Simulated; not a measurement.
Take Ba in the bcc (W type) structure (space group Im-3m, No. 229; a = 5.024 Å; relaxed with 0.1 eV smearing) as the base. Axes: x, y, z lie along the cube axes.

Method: PBE/PAW, without spin-orbit coupling.

For the base:

- Pressure = 0.0 GPa
- Shortest interatomic distance = 4.351 Å

One thing is altered: tensor shear ε_xy = +1.43 % (engineering shear γ = 0.0286), atoms relaxed at fixed cell.

Task: What happens to the pressure, energy relative to the base and shortest interatomic distance?

Result: The pressure (mean of the normal stresses, compression positive) stays 0.0 GPa; the energy goes up by 1.6 meV/atom; the shortest interatomic distance decreases by 0.041 Å (4.351 Å → 4.310 Å).

The cells carry an imposed strain or load. Whether these cells are dynamically stable was not tested.
